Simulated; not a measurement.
Amorphous silicon carbide (Si24C40), 64 atoms at 3.00 g/cm³, one PBE-relaxed geometry, zone centre. Methods: PBE, scalar-relativistic without spin-orbit coupling; r2SCAN, scalar-relativistic without spin-orbit coupling. Plane waves to 420 eV (r2SCAN 500 eV). PBE was run without spin polarisation, r2SCAN with it. The spacing is a value of this cell and mesh.

The cell was made by melting and quenching with the CHGNet potential and then relaxed with DFT. The hot cell started wider than the set density and was brought back towards it in steps. It is the lowest in DFT energy of 2 quenches. It is a model cell: composition and starting density were chosen by hand, and all elements were melted together. No dispersion term was used. A short ab initio anneal came between quench and relaxation. Its density started from a set value of 3.00 and ended at 3.00 g/cm³. Cooling (nominally 430 K/ps over its main leg) ran many orders faster than in experiment, which tends to leave more defects and strain. Values belong to this one cell and scatter from quench to quench. The volume was held where the preparation left it, at a PBE pressure of 8.1 GPa. Stress components on the final sampling reach 11.9 GPa. On a 2×2×2 Γ-centred mesh force components of up to 0.38 eV/Å stay, since the relaxation ran on one k-point at (1/4, 1/4, 1/4).

The relaxation ran on one k-point at (1/4, 1/4, 1/4). At PBE the gap is 0.15 eV on a 2×2×2 Γ-centred mesh, and the spacing at the zone centre alone 0.17 eV.

### Question
What zone-centre spacing does r2SCAN give, roughly?

### Answer
0.29 eV (+0.12 eV against PBE without spin polarisation). The r2SCAN state has local spin moments that cancel in total, so the difference is not due to the functional alone.

The highest filled and the lowest empty state spread over these numbers of atoms (participation numbers): PBE: 32.3 and 23.8; r2SCAN: 38.1 and 26.0.
